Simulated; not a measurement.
Start of a relaxation of (Ti,Nb)C alloy cell NbTi3C4 (rock salt start), prepared with a machine-learned potential:

```xyz
16
Lattice="-0.0001 4.3830 4.3833 4.3832 0.0000 4.3832 4.3833 4.3830 -0.0001" Properties=species:S:1:pos:R:3 pbc="T T T"
Ti     0.0000     0.0000     0.0000
Nb     2.1916     2.1915    -0.0001
Ti     2.1916     0.0000     2.1916
Ti     4.3832     2.1915     2.1915
Nb    -0.0001     2.1915     2.1916
Ti     2.1916     4.3830     2.1916
Ti     2.1915     2.1915     4.3832
Ti     4.3831     4.3830     4.3831
C      2.2201     2.1915     2.2201
C      4.3832     4.3533     2.1915
C      4.3546     2.1915     4.3546
C      6.5748     4.4126     4.3831
C      2.1915     4.3533     4.3832
C      4.4117     6.5745     4.4117
C      4.3831     4.4126     6.5748
C      6.5462     6.5745     6.5462
```

These are PBE (plane waves to 420 eV, PAW) values and carry that method's errors. No spin–orbit coupling; the runs are not spin-polarised. Its k-point mesh 5×5×5, Fermi–Dirac width 0.05 eV.

Held fixed: nothing of the cell; free forces relaxed under 0.03 eV/Å.

Q: What does it relax into, and how much energy is released?

A: The energy falls by 0.031 eV, and the end has space group Cmmm, which the start had and the run cannot lower.

```xyz
16
Lattice="-0.0028 4.3700 4.3762 4.3734 0.0000 4.3734 4.3762 4.3700 -0.0028" Properties=species:S:1:pos:R:3 pbc="T T T"
Ti     0.0000     0.0000     0.0000
Nb     2.1881     2.1850    -0.0014
Ti     2.1867     0.0000     2.1867
Ti     4.3748     2.1850     2.1853
Nb    -0.0014     2.1850     2.1881
Ti     2.1867     4.3700     2.1867
Ti     2.1853     2.1850     4.3748
Ti     4.3734     4.3700     4.3734
C      2.2035     2.1850     2.2035
C      4.3748     4.3552     2.1853
C      4.3565     2.1850     4.3565
C      6.5615     4.3848     4.3720
C      2.1853     4.3552     4.3748
C      4.3902     6.5550     4.3902
C      4.3720     4.3848     6.5615
C      6.5432     6.5550     6.5432
```
